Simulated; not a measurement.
The reference is VO$_{2}$ in the rutile structure (space group P4_2/mnm, No. 136; a = 4.584 Å, c = 2.839 Å; ferromagnetic).

(Cell as relaxed with PBE.)

Levels (PAW): PBE (420 eV, without spin-orbit coupling); r2SCAN (500 eV, no spin-orbit coupling).

Each level relaxes its own structure.

| base | PBE | r2SCAN |
|---|---|---|
| volume per atom | 9.94 Å³ | 9.72 Å³ |
| lattice parameter a | 4.584 Å | 4.540 Å |
| band gap | zero | zero |
| largest site moment | 0.83 μB | 0.89 μB |

Now apply this change: Cr replaces 25.0 % of the V, ordered in a cell of 12 atoms (starting symmetry Immm) and fully relaxed.

| quantity | PBE | r2SCAN |
|---|---|---|
| deviation of the volume from the linear (Vegard-type) interpolation | +0.5 % | +0.5 % |
| mixing energy (to 0.01 eV only: unlike meshes or grids) | -0.01 eV/atom | -0.03 eV/atom |
| magnetic state | ferromagnetic | ferromagnetic |

PBE's mixing energy lies 0.01 to 0.02 eV/atom above r2SCAN's, which is close to the resolution of these values; the two agree on the volume's deviation from linear interpolation and on the magnetic state. Neither level is exact; r2SCAN is the comparison here, not a measurement.

Each cell is one ordered arrangement of few atoms, which overstates ordering effects compared with a random alloy. Whether these cells are dynamically stable was not tested. No Hubbard U is applied and the magnetic state is the run's own (V3CrO8 ferromagnetic; CrO2 ferromagnetic); all runs started from ferromagnetic moments, and antiferromagnetic orders were not compared, so gaps and moments can be off. Real rutile VO$_{2}$ is the high-temperature phase, a paramagnetic metal; on cooling it turns into a monoclinic insulator, which is not treated here.
